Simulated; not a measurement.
Results of PBEsol (plane waves, PAW) for CsCl-type CuZn.

Numerical settings: plane-wave cutoff 520 eV, 22×22×22 k mesh, Fermi–Dirac smearing of a width set by the program, no spin polarisation, scalar-relativistic PAW data made under PBE.

Computed at the level's own relaxed cell.

Elastic tensor (GPa, Voigt notation, ions relaxed):

```
  148.4   131.0   131.0     0.0     0.0     0.0
  131.0   148.4   131.0     0.0     0.0     0.0
  131.0   131.0   148.4     0.0     0.0     0.0
    0.0     0.0     0.0    96.4     0.0     0.0
    0.0     0.0     0.0     0.0    96.4     0.0
    0.0     0.0     0.0     0.0     0.0    96.4
```

Problem. Work out the Voigt, Reuss and Hill averages of the bulk and shear moduli, Young's modulus and Poisson's ratio from the printed constants.

Solution. K_V = [C11 + C22 + C33 + 2(C12 + C13 + C23)]/9 = [445.2 + 2 × 393.0]/9 = 136.8 GPa. G_V = [445.2 − 393.0 + 3 × 289.2]/15 = 61.3 GPa. From the compliances S = C⁻¹, K_R = 136.8 and G_R = 19.2 GPa. Hill means: K = 136.8, G = 40.2 GPa. E = 9KG/(3K + G) = 110 GPa, ν = (3K − 2G)/(6K + 2G) = 0.37, K/G = 3.40.

Computed values are for the static lattice.
